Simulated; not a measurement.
Cl on the 1x1 (001) (indexed on the two-atom tetragonal cell) surface of TiAl (cut with top plane Al), one in a 1x1 cell, energies for each (8.0 Å²). Energies are against ½ Cl2(g), without zero-point or thermal terms; each row is named by its start.

Calculation: PBE (plane waves to 420 eV, PAW).

Slab: 5 atoms without the Cl, 7.9 Å thick at the start under the adsorbate (thin: gaps and levels are the slab's own); k 10x10x1, smearing 0.1 eV, dipole-corrected; 2 atoms held, the rest relaxed; each run with such symmetry as its start has; no spin, no spin-orbit, no U, no dispersion correction.

A negative adsorption energy means that the adsorbate is more stable on the surface than in its reference. Heights count from the host atoms within 0.3 Å of the top one.

| starting site | E_ads (eV) | height (Å) | nearest host atom (Å) | bonded to | Δ work function (eV) | lateral drift (Å) |
|---|---|---|---|---|---|---|
| top Al | -1.37 | 2.16 | Al 2.16 | Al | 1.64 | 0.0 |
| hollow Al-Al-Al-Al over Ti at depth 1.9 Å | -1.02 | 1.70 | Al 2.62 | Al | 0.75 | 0.0 |
| bridge Al-Al (span 2.8 Å) | -1.48 | 1.79 | Al 2.28 | Al | 0.96 | 0.0 |
